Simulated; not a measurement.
Subject: the formation energy of Li3HSe (anti-perovskite, Pm-3m) from the elements. Reaction: Se (P3₁21) + 3 Li (bcc) + 1/2 H2 (gas) → Li3HSe (anti-perovskite). The sign is products less reactants. The value is per atom of the solid.

Li3HSe (anti-perovskite, Pm-3m), 5 atoms in the cell; this is a structure built by hand that this text hasn't matched to a measured one, k-point mesh 8×8×8 on the run's own vectors.
```xyz
5
Lattice="3.8288 0.0000 0.0000 0.0000 3.8288 0.0000 0.0000 0.0000 3.8288" Properties=species:S:1:pos:R:3 pbc="T T T"
Se     1.9144     1.9144     1.9144
H      0.0000     0.0000     0.0000
Li     1.9144     0.0000     0.0000
Li     0.0000     1.9144     0.0000
Li     0.0000     0.0000     1.9144
```

Se (P3₁21), 3 atoms in the cell, k-point mesh 12×12×8 on the run's own vectors. Conventional cell: a = 4.066 Å, b = 4.066 Å, c = 5.131 Å, α = 90.00°, β = 90.00°, γ = 120.00°.

Li (bcc, Im-3m), 1 atom in the cell, k-point mesh 24×24×24 on the run's own vectors. Conventional cell: a = b = c = 3.322 Å, α = β = γ = 90.00°.

An isolated H2 molecule (singlet) in a box of 11 × 11 × 13 Å.

All numbers come from an electronic-structure code, plane waves with PAW, the program's default PAW set, cutoff 420 eV, 500 eV for r2SCAN. The structures are at rest with PBE+D3(BJ); other levels are single points on them. HSE06 runs on coarser k-point meshes, mended by the PBE difference between the two meshes. Some cells are metallic or hold partly filled levels, where a hybrid on a coarse mesh is less sure. Neutral cells; Fermi-Dirac smearing of at most 0.10 eV in the solids, energies taken to zero width. The lattices are those relaxed with PBE+D3(BJ), so at other levels the solids can be strained, which adds to the spread. A dispersion term (D3(BJ), or D4 for r2SCAN) was computed beside these levels and is taken off wherever the name lacks it. Nuclei at rest; no vibrational terms. The structures are the rest points that the relaxations reached, not proven lowest.

**Question.** Estimate the value that r2SCAN+D4 returns for this input.

**Answer.** -1.03 eV/atom, for Se (P3₁21) + 3 Li (bcc) + 1/2 H2 (gas) → Li3HSe (anti-perovskite).

**Question.** How does the value move with the functional?

**Answer.** 
| Method | value (eV/atom) | less r2SCAN+D4 |
|---|---|---|
| PBE+D3(BJ) | -1.00 | 0.03 |
| r2SCAN | -1.02 | 0.01 |
| HSE06 | -1.00 | 0.03 |

The levels span 0.03 eV/atom, from r2SCAN+D4 (-1.03) to PBE+D3(BJ) (-1.00).
